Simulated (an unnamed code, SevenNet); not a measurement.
How well does each level of theory give the formation enthalpy of C11b WSi2?

Reference value: -0.283 ± 0.02 eV/atom (measured, 298 K, copied from a table, unchecked, no zero-point or thermal correction; as tabulated in Wang et al. (2021), doi:10.1038/s41598-021-94550-5).

| level (code) | value (eV/atom) |
|---|---|
| SevenNet-l3i5 | -0.360 |
| LDA (unnamed code) | -0.439 |
| BLYP (unnamed code) | (withheld) |
| PBE (unnamed code) | -0.339 |
| PBEsol (unnamed code) | -0.448 |
| RPBE (unnamed code) | (withheld) |
| PBE-D3(BJ) (unnamed code) | (withheld) |
| rVV10 (unnamed code) | -0.197 |
| r²SCAN (unnamed code) | (withheld) |
| B3LYP (VWN-RPA form) (unnamed code) | -0.049 |
| r²SCANh (unnamed code) | -0.347 |
| Hartree–Fock (unnamed code) | 0.156 |

**Question.** Some entries are withheld; supply them.

**Answer.** 
- BLYP (unnamed code), value (eV/atom): 0.019
- RPBE (unnamed code), value (eV/atom): -0.304
- PBE-D3(BJ) (unnamed code), value (eV/atom): -0.474
- r²SCAN (unnamed code), value (eV/atom): -0.311

Differences against the reference: SevenNet-l3i5 -0.077 eV/atom, LDA -0.156 eV/atom, BLYP +0.302 eV/atom, PBE -0.056 eV/atom, PBEsol -0.165 eV/atom, RPBE -0.021 eV/atom, PBE-D3(BJ) -0.191 eV/atom, rVV10 +0.086 eV/atom, r²SCAN -0.028 eV/atom, B3LYP (VWN-RPA form) +0.234 eV/atom, r²SCANh -0.064 eV/atom, Hartree–Fock +0.439 eV/atom.

Once the reference is moved by up to 0.100 eV/atom (a margin picked here for doubts on the reference and the settings, and for temperature and zero-point motion) and values within 0.010 eV/atom count as equal, the nearest can be RPBE (-0.021 eV/atom), r²SCAN (-0.028 eV/atom), PBE (-0.056 eV/atom), r²SCANh (-0.064 eV/atom), SevenNet-l3i5 (-0.077 eV/atom) or rVV10 (+0.086 eV/atom). Among them Hartree–Fock (+0.439 eV/atom) misses by most.

The reference isn't brought to a static lattice, while the calculations are for one, so the differences are not the levels' errors alone.  Density-functional levels without +SOC have no spin–orbit coupling, which shifts binding energies of heavy elements. B3LYP (VWN-RPA form), r²SCANh, Hartree–Fock: the run has no spin polarisation, so it can have missed a magnetic state. Each level is taken at its own relaxed cell. Cutoffs and k meshes differ between the levels. The unnamed code's density-functional and Hartree–Fock values are scalar-relativistic unless marked +SOC, with PAW data made under PBE.

Machine-learned potentials (SevenNet-l3i5) are trained on DFT data: a solid inside that data is no test of them.

Differences are worked out from the printed values.
